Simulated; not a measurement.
# How the cohesive energy of GeS (model structure, started from the 6H type, P6₃mc, No. 186, 12 atoms in the cell) moves with the method

No measured value is used here.

| level (code) | value (eV/atom) | cell (Å³/atom) |
|---|---|---|
| LDA | 4.34 | 22.06 |
| PBE | 3.50 | 24.62 |
| PBEsol | 3.88 | 22.78 |
| PBE-D3(BJ) | 3.78 | 24.41 |

Free atoms are spin-polarised, in the lowest state found; at levels without +SOC their spin–orbit coupling is left out.  Each level is taken at its own relaxed cell. In the PBE-D3(BJ) run an interatomic distance lies near a switch of the dispersion term, which can move that level's cell. The program's density-functional and Hartree–Fock values are scalar-relativistic unless marked +SOC, with PAW data made under PBE.

A model structure was made by putting elements into a prototype or built by hand; it is no filed structure, need not be a known phase, and can be a saddle point held by its symmetry.

The program is a quantum-chemistry and plane-wave code.
